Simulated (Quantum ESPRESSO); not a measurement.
**Worked example: self-consistent single point of FeSi2 (Cmce, 24 atoms in the cell) in Quantum ESPRESSO**

Computed with PBEsol, PSlibrary ultrasoft (PBE) pseudopotentials (plane waves; Quantum ESPRESSO).

Input as run:

```fortran
&control
 calculation = 'scf'
 prefix = 'FeSi2'
 outdir = './out'
 pseudo_dir = './'
 verbosity = 'high'
 tprnfor = .true.
 tstress = .true.
/
&system
 ibrav = 9
 celldm(1) = 19.02790935
 celldm(2) = 0.7899219953
 celldm(3) = 0.7941803547
 nat = 24
 ntyp = 2
 ecutwfc = 55
 ecutrho = 330
 occupations = 'smearing'
 smearing = 'methfessel-paxton'
 degauss = 0.0147
 nspin = 2
 starting_magnetization(2) = 0.500
 input_dft = 'pbesol'
/
&electrons
 conv_thr = 1.0e-11
 mixing_beta = 0.2
/
ATOMIC_SPECIES
Si    28.0850  Si.pbe-n-rrkjus_psl.1.0.0.UPF
Fe    55.8450  Fe.pbe-n-rrkjus_psl.1.0.0.UPF
ATOMIC_POSITIONS crystal
Si   -0.32770000    0.41770000   -0.22610000
Si   -0.17230000    0.08230000   -0.72610000
Si   -0.41770000    0.32770000   -0.77390000
Si   -0.08230000    0.17230000   -0.27390000
Si   -0.67230000    0.58230000   -0.77390000
Si   -0.82770000    0.91770000   -0.27390000
Si   -0.58230000    0.67230000   -0.22610000
Si   -0.91770000    0.82770000   -0.72610000
Fe   -0.19140000    0.80860000   -0.18510000
Fe   -0.30860000    0.69140000   -0.68510000
Fe   -0.80860000    0.19140000   -0.81490000
Fe   -0.69140000    0.30860000   -0.31490000
Fe   -0.21460000    0.21460000    0.00000000
Fe   -0.28540000    0.28540000   -0.50000000
Fe   -0.78540000    0.78540000    0.00000000
Fe   -0.71460000    0.71460000   -0.50000000
Si   -0.85360000    0.40280000   -0.05120000
Si   -0.64640000    0.09720000   -0.55120000
Si   -0.40280000    0.85360000   -0.94880000
Si   -0.09720000    0.64640000   -0.44880000
Si   -0.14640000    0.59720000   -0.94880000
Si   -0.35360000    0.90280000   -0.44880000
Si   -0.59720000    0.14640000   -0.05120000
Si   -0.90280000    0.35360000   -0.55120000
K_POINTS automatic
3 3 2  0 0 0
```

Output (repeated stretches shortened):

```
     file Fe.pbe-n-rrkjus_psl.1.0.0.UPF: wavefunction(s)  3D renormalized
     G-vector sticks info
     --------------------
     sticks:   dense  smooth     PW     G-vecs:    dense   smooth      PW
     Sum        3753    2503    677               218675   119137   17021

     bravais-lattice index     =            9
     lattice parameter (alat)  =      19.0279  a.u.
     unit-cell volume          =    2160.9592 (a.u.)^3
     number of atoms/cell      =           24
     number of atomic types    =            2
     number of electrons       =       128.00
     number of Kohn-Sham states=           77
     kinetic-energy cutoff     =      55.0000  Ry
     charge density cutoff     =     330.0000  Ry
     scf convergence threshold =      1.0E-11
     mixing beta               =       0.2000
     number of iterations used =            8  plain     mixing
     Exchange-correlation= PBESOL
                           (   1   4  10   8   0   0   0)

     crystal axes: (cart. coord. in units of alat)
               a(1) = (   0.500000   0.394961   0.000000 )
               a(2) = (  -0.500000   0.394961   0.000000 )
               a(3) = (   0.000000   0.000000   0.794180 )

     reciprocal axes: (cart. coord. in units 2 pi/alat)
               b(1) = (  1.000000  1.265948 -0.000000 )
               b(2) = ( -1.000000  1.265948  0.000000 )
               b(3) = (  0.000000 -0.000000  1.259160 )

     ./Si.pbe-n-rrkjus_psl.1.0.0.UPF
     Pseudo is Ultrasoft + core correction, Zval =  4.0
     Using radial grid of 1141 points,  6 beta functions with:
     Q(r) pseudized with 0 coefficients

     ./Fe.pbe-n-rrkjus_psl.1.0.0.UPF
     Pseudo is Ultrasoft + core correction, Zval =  8.0
     Using radial grid of 1191 points,  6 beta functions with:
     Q(r) pseudized with 0 coefficients

     atomic species   valence    mass     pseudopotential
     Si                4.00    28.08500     Si( 1.00)
   [... lines left out ...]
        22        Si     tau(  22) = ( -0.3536000  0.9028000 -0.4488000  )
        23        Si     tau(  23) = ( -0.5972000  0.1464000 -0.0512000  )
        24        Si     tau(  24) = ( -0.9028000  0.3536000 -0.5512000  )

     number of k points=     8  Methfessel-Paxton smearing, width (Ry)=  0.0147
                       cart. coord. in units 2pi/alat
        k(    1) = (   0.0000000   0.0000000   0.0000000), wk =   0.0555556
        k(    2) = (   0.0000000   0.0000000  -0.6295799), wk =   0.0555556
        k(    3) = (  -0.3333333   0.4219826   0.0000000), wk =   0.2222222
        k(    4) = (  -0.3333333   0.4219826  -0.6295799), wk =   0.2222222
        k(    5) = (   0.0000000   0.8439652   0.0000000), wk =   0.1111111
        k(    6) = (   0.0000000   0.8439652  -0.6295799), wk =   0.1111111
        k(    7) = (   0.6666667  -0.0000000   0.0000000), wk =   0.1111111
        k(    8) = (   0.6666667  -0.0000000  -0.6295799), wk =   0.1111111

     Dense  grid:   218675 G-vectors     FFT dimensions: (  72,  72,  90)

     Smooth grid:   119137 G-vectors     FFT dimensions: (  60,  60,  72)

     Initial potential from superposition of free atoms

     starting charge     127.9871, renormalised to     128.0000
     Self-consistent Calculation

     iteration #  1     ecut=    55.00 Ry     beta= 0.20
     Davidson diagonalization with overlap

---- Real-time Memory Report at c_bands before calling an iterative solver
           813 MiB given to the printing process from OS
           531 MiB allocation reported by mallinfo(arena+hblkhd)
------------------
     ethr =  1.00E-02,  avg # of iterations =  2.1

     Threshold (ethr) on eigenvalues was too large:
     Diagonalizing with lowered threshold

     Davidson diagonalization with overlap

---- Real-time Memory Report at c_bands before calling an iterative solver
          1221 MiB given to the printing process from OS
           570 MiB allocation reported by mallinfo(arena+hblkhd)
------------------
     ethr =  8.03E-04,  avg # of iterations =  4.8

     total energy              =    -669.09395089 Ry
     estimated scf accuracy    <       1.19434270 Ry

     total magnetization       =    10.73 Bohr mag/cell
     absolute magnetization    =    16.23 Bohr mag/cell

   [... lines left out ...]
     atom   6 (R=0.098)  charge=  1.8697  magn= -0.0000
     atom   7 (R=0.098)  charge=  1.8697  magn= -0.0000
     atom   8 (R=0.098)  charge=  1.8697  magn= -0.0000
     atom   9 (R=0.098)  charge=  6.3972  magn=  0.0000
     atom  10 (R=0.098)  charge=  6.3972  magn=  0.0000
     atom  11 (R=0.098)  charge=  6.3972  magn=  0.0000
     atom  12 (R=0.098)  charge=  6.3972  magn=  0.0000
     atom  13 (R=0.098)  charge=  6.4246  magn= -0.0000
     atom  14 (R=0.098)  charge=  6.4246  magn= -0.0000
     atom  15 (R=0.098)  charge=  6.4246  magn= -0.0000
     atom  16 (R=0.098)  charge=  6.4246  magn= -0.0000
     atom  17 (R=0.098)  charge=  1.8556  magn= -0.0000
     atom  18 (R=0.098)  charge=  1.8556  magn= -0.0000
     atom  19 (R=0.098)  charge=  1.8556  magn= -0.0000
     atom  20 (R=0.098)  charge=  1.8556  magn= -0.0000
     atom  21 (R=0.098)  charge=  1.8556  magn= -0.0000
     atom  22 (R=0.098)  charge=  1.8556  magn= -0.0000
     atom  23 (R=0.098)  charge=  1.8556  magn= -0.0000
     atom  24 (R=0.098)  charge=  1.8556  magn= -0.0000
     End of self-consistent calculation

 ------ SPIN UP ------------

          k = 0.0000 0.0000 0.0000 ( 14877 PWs)   bands (ev):

    -2.1814  -0.1799  -0.0774   0.9801   1.1096   1.2149   1.8620   2.4771
     2.5669   2.6490   2.8108   2.8863   3.7052   3.8679   4.1659   4.5095
     4.8166   5.1873   5.2772   5.6588   5.9133   6.3607   6.5086   6.5459
     7.2466   7.5830   7.5960   7.7816   7.8230   7.9682   8.0665   8.2483
     8.3022   8.4045   8.4643   8.5117   8.8172   8.8945   8.9487   9.0600
     9.0982   9.1059   9.1498   9.1804   9.2165   9.3173   9.3315   9.4830
     9.4974   9.5640   9.5844   9.6233   9.6456   9.7382   9.8637   9.9651
     9.9674  10.0990  10.1051  10.2520  10.2719  10.4488  10.4939  10.5495
    11.4595  11.5408  11.7038  11.7522  12.1537  12.1966  12.2283  12.4952
    12.8884  13.0085  13.2131  13.3995  13.4049

     occupation numbers
     1.0000   1.0000   1.0000   1.0000   1.0000   1.0000   1.0000   1.0000
     1.0000   1.0000   1.0000   1.0000   1.0000   1.0000   1.0000   1.0000
     1.0000   1.0000   1.0000   1.0000   1.0000   1.0000   1.0000   1.0000
     1.0000   1.0000   1.0000   1.0000   1.0000   1.0000   1.0000   1.0000
     1.0000   1.0000   1.0000   1.0000   1.0000   1.0000   1.0000   1.0000
     1.0000   1.0000   1.0000   1.0000   1.0000   1.0000   1.0000   1.0000
     1.0000   1.0000   1.0000   1.0000   1.0000   1.0000   1.0000   1.0000
     1.0000   1.0000   1.0000   1.0000   1.0000   1.0002   1.0005   1.0018
    -0.0048  -0.0009  -0.0000  -0.0000  -0.0000  -0.0000  -0.0000  -0.0000
    -0.0000  -0.0000  -0.0000  -0.0000  -0.0000

          k = 0.0000 0.0000-0.6296 ( 14892 PWs)   bands (ev):

    -1.6419  -1.6419   1.2182   1.2182   1.4941   1.4941   1.7726   1.7726
     2.2402   2.2402   3.0637   3.0637   3.0697   3.0697   4.4751   4.4751
     5.8775   5.8775   5.9936   5.9936   6.3969   6.3969   6.7456   6.7456
     6.8910   6.8910   6.9978   6.9978   7.5063   7.5063   7.9981   7.9981
     8.1338   8.1338   8.6716   8.6716   8.8124   8.8124   8.9345   8.9345
     8.9390   8.9390   9.1608   9.1608   9.2474   9.2474   9.3029   9.3029
   [... lines left out ...]
     the Fermi energy is    11.0302 ev
!    total energy              =    -669.71668113 Ry
     total magnetization       =    -0.00 Bohr mag/cell
     absolute magnetization    =     0.00 Bohr mag/cell
   [... lines left out ...]
     atom   12 type  2   force =     0.00000000   -0.00775696    0.01035884
     atom   13 type  2   force =    -0.01686801    0.00000000    0.00000000
     atom   14 type  2   force =     0.01686801    0.00000000   -0.00000000
     atom   15 type  2   force =     0.01686801    0.00000000    0.00000000
     atom   16 type  2   force =    -0.01686801    0.00000000    0.00000000
     atom   17 type  1   force =    -0.00038846   -0.00605630    0.00525673
     atom   18 type  1   force =     0.00038846    0.00605630    0.00525673
     atom   19 type  1   force =    -0.00038846    0.00605630   -0.00525673
     atom   20 type  1   force =     0.00038846   -0.00605630   -0.00525673
     atom   21 type  1   force =     0.00038846    0.00605630   -0.00525673
     atom   22 type  1   force =    -0.00038846   -0.00605630   -0.00525673
     atom   23 type  1   force =     0.00038846   -0.00605630    0.00525673
     atom   24 type  1   force =    -0.00038846    0.00605630    0.00525673

     Total force =     0.053032     Total SCF correction =     0.000001

          total   stress  (Ry/bohr**3)                   (kbar)     P=     -153.46
  -0.00095750   0.00000000   0.00000000         -140.85        0.00        0.00
   0.00000000  -0.00111173   0.00000000            0.00     -163.54        0.00
   0.00000000   0.00000000  -0.00106047            0.00        0.00     -156.00

   JOB DONE.
```

The run converged in 41 iterations.

The starting cell comes from a database of published, mostly measured structures (it also holds non-ambient and calculated ones), without a prior relaxation at this level. Its lattice was rescaled by a random factor within 2.5 % of one. The starting moments vanished: the run ended non-magnetic, which need not be the lowest state. With a pressure of about -15 GPa the cell is away from its equilibrium volume at this level.

Cost on one core of a shared machine: roughly 30 min.
